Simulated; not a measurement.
rock salt KF, (110) cell, strained to MgSe (held in plane at the lattice of MgSe): strain +1.62 and +1.61 % in plane, -1.13 % along the normal after relaxing.

```xyz
4
Lattice="3.8945 0.0000 0.0000 0.0000 5.5074 0.0000 0.0000 0.0000 3.7893" Properties=species:S:1:pos:R:3 pbc="T T T"
K      0.0000     0.0000     0.0000
F      0.0000     2.7537     0.0000
K      1.9473     2.7537     1.8947
F      1.9473     0.0000     1.8947
```

Methods: PBE (plane waves to 420 eV, PAW); r2SCAN (plane waves to 500 eV, PAW); PBE with spin-orbit coupling (plane waves to 420 eV, PAW); HSE06 (plane waves to 420 eV, PAW). Geometries and values that name no level are of the first. Values not marked SOC have no spin–orbit coupling; PBE gaps are too small against experiment. Its k-point mesh 8×6×8, Fermi–Dirac width 0.01 eV. HSE06 ran on meshes of its own (5×4×5); its edges and gaps are taken over the mesh and over extra points off it, mostly where PBE has its edges.

All levels ran on one geometry.

| level | mesh | gap (eV) | valence edge over the mean potential (eV) | conduction edge (eV) |
|---|---|---|---|---|
| PBE | 8×6×8 | 5.84 | -1.59 | 4.24 |
| r2SCAN | 8×6×8 | 6.48 | -2.13 | 4.35 |
| HSE06 | 5×4×5 | ___ | ___ | ___ |
| PBE+SOC | 8×6×8 | 5.82 | -1.58 | 4.24 |

**Question.** Fill in the missing entries.

**Answer.** 
- HSE06, gap (eV): 7.81
- HSE06, valence edge over the mean potential (eV): -3.17
- HSE06, conduction edge (eV): 4.64
